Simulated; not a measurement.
Amorphous C₅₄N₆H₈

Preparation: random packing, a CHGNet melt and quench, and a DFT relaxation. N atoms were pushed apart under 1.9 Å during the dynamics, to hinder bonds among them. The hot cell started wider than the set density and was brought back towards it in steps. It is the lowest in DFT energy of 2 quenches. It is a model cell: composition and starting density were chosen by hand, and all elements were melted together. No dispersion term was used.

Calculation: PBE, scalar-relativistic without spin-orbit coupling (plane waves to 420 eV, PAW). Geometry, pressure, stress and energy are those of the PBE run. Its sampling: a 2×2×2 Γ-centred mesh; Fermi-Dirac width 0.05 eV; no spin polarisation. The levels at the Fermi energy are partly filled. A closed spacing in one fast-quenched cell at PBE doesn't show the material to be a metal.

```json
{
  "number_of_atoms_in_the_cell": "68",
  "Density (volume relaxed, without dispersion)": "1.66 g/cm³",
  "volume_per_atom": "10.87 Å³",
  "Pressure on a 2×2×2 Γ-centred mesh": "0.02 GPa",
  "Largest force and stress component on that mesh (the relaxation ran on one k-point at (1/4, 1/4, 1/4))": "0.37 eV/Å and 3.3 GPa",
  "Gap on a 2×2×2 Γ-centred mesh (PBE)": "within the smearing (under twice its width)"
}
```

Bonds are counted up to C-C 1.78 Å, C-N 1.68 Å, C-H 1.30 Å, N-N 1.70 Å, N-H 1.30 Å, H-H 0.90 Å. Two cations that share two anions don't count as bonded, nor two that share one unless they lie closer than C-C 1.63 Å.

The mean coordination of C comes out as 2.94 (3 with 2, 51 with 3) and the mean coordination of N is 2.50 (3 with 2, 3 with 3). The mean coordination of H is 1.00 (8 with 1) and the mean C-C bond is 1.437 Å (spread 0.049 Å, 69 counted). The mean C-N bond is 1.380 Å (spread 0.078 Å, 14 counted).

Its density started from a set value of 1.80 g/cm³. Cooling (nominally 820 K/ps over its main leg) ran many orders faster than in experiment, which tends to leave more defects and strain. One small periodic cell is one sample of the glass; other quenches scatter about these values. The volume was free in the relaxation, at fixed shape. Stress components on the final sampling reach 3.3 GPa. On a 2×2×2 Γ-centred mesh force components of up to 0.37 eV/Å stay, since the relaxation ran on one k-point at (1/4, 1/4, 1/4).
